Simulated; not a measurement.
Starting structure for the (21-33) surface of hcp Mg in its 1x1 cell, outermost plane spacing 0.15 Å in the ideal cut.

```
CELL_PARAMETERS angstrom
      6.08742     0.00000     0.00000
      0.84056     8.42196     0.00000
      0.00000     0.00000    26.00000
ATOMIC_POSITIONS crystal
  Mg 0.33218 0.90484 0.30774
  Mg 0.84712 0.79663 0.31348
  Mg 0.42183 0.25558 0.34217
  Mg 0.93677 0.14737 0.34791
  Mg 0.51148 0.60632 0.37661
  Mg 0.02642 0.49811 0.38235
  Mg 0.60113 0.95706 0.41104
  Mg 0.11608 0.84885 0.41678
  Mg 0.69079 0.30780 0.44548
  Mg 0.20573 0.19959 0.45122
  Mg 0.78044 0.65854 0.47991
  Mg 0.29538 0.55033 0.48565
  Mg 0.87009 0.00928 0.51435
  Mg 0.38503 0.90107 0.52009
  Mg 0.95974 0.36002 0.54878
  Mg 0.47468 0.25181 0.55452
  Mg 0.04939 0.71076 0.58322
  Mg 0.56433 0.60255 0.58896
  Mg 0.13904 0.06150 0.61765
  Mg 0.65398 0.95329 0.62339
  Mg 0.22869 0.41224 0.65209
  Mg 0.74363 0.30403 0.65783
  Mg 0.31834 0.76298 0.68652
  Mg 0.83329 0.65477 0.69226
```

Calculation: PBE (plane waves to 420 eV, PAW).

Model: 24-atom slab, 10.0 Å thick at the start (thin: gaps and levels are the slab's own), 6x5x1 mesh, Fermi-Dirac 0.1 eV, dipole correction, all atoms relaxed; start symmetry kept, larger cells not searched; no spin, no spin-orbit, no U.

Problem. Which atoms move most when this structure relaxes, how far, and what energy is gained?

Solution. the energy falls by 0.089 eV. Moves over a fifth of the largest (Å, atoms counted from 1):

```json
[
 {"atom": "Mg6", "Δx": "0.04", "Δy": "0.01", "Δz": "-0.15"},
 {"atom": "Mg19", "Δx": "-0.04", "Δy": "-0.01", "Δz": "0.15"},
 {"atom": "Mg5", "Δx": "0.02", "Δy": "-0.03", "Δz": "-0.15"},
 {"atom": "Mg20", "Δx": "-0.02", "Δy": "0.03", "Δz": "0.15"},
 {"atom": "Mg2", "Δx": "-0.02", "Δy": "0.08", "Δz": "0.09"},
 {"atom": "Mg23", "Δx": "0.02", "Δy": "-0.08", "Δz": "-0.09"},
 {"atom": "Mg1", "Δx": "-0.01", "Δy": "0.03", "Δz": "0.10"},
 {"atom": "Mg24", "Δx": "0.01", "Δy": "-0.03", "Δz": "-0.10"},
 {"atom": "Mg11", "Δx": "-0.01", "Δy": "0.01", "Δz": "-0.09"},
 {"atom": "Mg14", "Δx": "0.01", "Δy": "-0.01", "Δz": "0.09"},
 {"atom": "Mg7", "Δx": "0.00", "Δy": "0.04", "Δz": "0.07"},
 {"atom": "Mg18", "Δx": "0.00", "Δy": "-0.04", "Δz": "-0.07"},
 {"atom": "Mg12", "Δx": "0.01", "Δy": "-0.01", "Δz": "-0.06"},
 {"atom": "Mg13", "Δx": "-0.01", "Δy": "0.01", "Δz": "0.06"},
 {"atom": "Mg8", "Δx": "0.02", "Δy": "0.00", "Δz": "0.05"},
 {"atom": "Mg17", "Δx": "-0.02", "Δy": "0.00", "Δz": "-0.05"},
 {"atom": "Mg9", "Δx": "0.02", "Δy": "0.03", "Δz": "-0.03"},
 {"atom": "Mg16", "Δx": "-0.02", "Δy": "-0.03", "Δz": "0.03"},
 {"atom": "Mg4", "Δx": "0.02", "Δy": "0.02", "Δz": "-0.03"},
 {"atom": "Mg21", "Δx": "-0.02", "Δy": "-0.02", "Δz": "0.03"}
]
```

Path of the relaxation:

| step | E − E_final (eV) | largest force component (eV/Å) |
|---|---|---|
| 1 | 0.089 | 0.175 |
| 2 | 0.024 | 0.083 |
| 4 | 0.000 | 0.007 |
